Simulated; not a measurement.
Li2O2, pressure series

The reference is Li₂O₂ (space group P6_3/mmc, No. 194; a = 3.161 Å, c = 7.690 Å; with O–O pairs, as in a peroxide).

Cell and atoms are relaxed at each pressure.

All numbers come from PBE, no SOC.

```json
[
 {"P (GPa)": "-0.99", "V (Å³/atom)": "8.436"},
 {"P (GPa)": "0.70", "V (Å³/atom)": "8.239"},
 {"P (GPa)": "1.49", "V (Å³/atom)": "8.153"},
 {"P (GPa)": "2.99", "V (Å³/atom)": "8.004"},
 {"P (GPa)": "4.99", "V (Å³/atom)": "7.824"},
 {"P (GPa)": "7.48", "V (Å³/atom)": "7.626"},
 {"P (GPa)": "9.99", "V (Å³/atom)": "7.449"}
]
```

**Question.** Fit a third-order Birch–Murnaghan equation of state.

**Answer.** Least squares on P(V) = (3B₀/2)[(V₀/V)^(7/3) − (V₀/V)^(5/3)]·[1 + (3/4)(B₀′ − 4)((V₀/V)^(2/3) − 1)] gives V₀ = 8.32 Å³/atom, B₀ = 72 GPa and B₀′ = 4.2.

Load acts through the strain it causes; cell and atoms are relaxed under it. No phonon test of stability was made. No other phases were tried under pressure.
